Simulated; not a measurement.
Structures of equal composition on the (000-1) surface of wurtzite GaN (N plane on top): 2x2 Si adatom at H3; 2x2 Si adatom at T4. The slabs share one bottom face, and each structure is named by its start. These are constructed structures in small cells; real faces may alloy, dewet or reconstruct in larger ones, and not all known structures of the face are among them. Slabs of about 14 Å, Fermi-Dirac smearing of 0.025 eV. Bottom of the slabs: H caps. Relaxed from the named starts with such symmetry as they have, on meshes of like density; energies extrapolated to zero smearing; spin only where a row says so; no spin-orbit coupling, no U. Brackets mark spin-polarised runs, whose order is one that fits the cell. Where a second, spin-polarised start was run, the lower counts.

The numbers are results of PBE (plane waves to 420 eV, PAW), not measurements.

Problem. Order them by energy per 1x1 cell (lowest first) at the level PBE.

Solution. 2x2 Si adatom at H3 (0.000 eV [spin, 1.0 μB a cell], gap 0.56 eV on the mesh), 2x2 Si adatom at T4 (0.204 eV [spin, 1.0 μB a cell], gap 0.62 eV on the mesh)
